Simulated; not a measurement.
Start from Ag in the hcp (Mg type) structure (space group P6_3/mmc, No. 194; a = 2.903 Å, c = 4.750 Å).

Computed with plane-wave PAW DFT at the r2SCAN level (unnamed code 500 eV), scalar-relativistic without spin-orbit coupling, earlier PAW set.

One change was made to it. Results:

The c/a ratio grows by 0.131, from 1.636 to 1.767; the shortest interatomic distance drops by 25.6 pm, from 290.3 pm to 264.7 pm; the density shrinks by 2.68 g/cm³ to 7.65 g/cm³.

Task: Which of these changes matches the shifts?
A. Ag → Nb
B. Ag → Zn
C. Ag → Ni

Result: B, Ag → Zn. For comparison, the c/a ratio in the other runs: Ag → Nb gives 1.835; Ag → Ni gives 1.665.

The magnetic state is the one reached from the starting moments; the real material's order can differ, and small cells can't hold many antiferromagnetic ones. No phonon test of stability was made. For Nb in this form, whether it has been made was not checked. Spin-polarised in the final run: Ni; the other runs are not. This is not the structure that Ag has at room temperature and ambient pressure. This is not the structure that Nb has at room temperature and ambient pressure. This is not the structure that Ni has at room temperature and ambient pressure.
